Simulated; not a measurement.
N on the 1x1 (100) surface of rock-salt TiC (cut with top plane C + Ti), one in a 2x2 cell, energies for each (37.6 Å²). Energies are against ½ N2(g), without zero-point or thermal terms; each row is named by its start.

The numbers are results of PBE (plane waves to 420 eV, PAW), not measurements.

Model: 33-atom slab, 6.6 Å thick at the start under the adsorbate (thin: gaps and levels are the slab's own), 5x5x1 mesh, Fermi-Dirac 0.1 eV, dipole correction, 16 atoms held, the rest relaxed; each run with such symmetry as its start has; spin where the adsorbate may keep a moment, no spin-orbit, no U, no dispersion correction.

A negative adsorption energy means that the adsorbate is more stable on the surface than in its reference. Heights count from the host atoms within 0.3 Å of the top one.

```
starting site             E_ads (eV)  height (Å)  nearest host atom (Å)   bonded to  Δ work function (eV)  lateral drift (Å)  moment (μB)
------------------------  ----------  ----------  ---------------------  ----------  --------------------  -----------------  -----------
top C                           0.23        1.18                 C 1.27    C + 4 Ti                  0.41                0.0          0.0
top Ti                          4.49        1.99                Ti 1.92          Ti                  1.63                0.0          1.8
hollow C-C-Ti-Ti                0.63        0.94                 C 1.59  2 C + 2 Ti                  0.38                0.0            –
bridge C-Ti (span 2.2 Å)       -0.01        0.73                 C 1.23    C + 3 Ti                  0.24                0.3            –
```
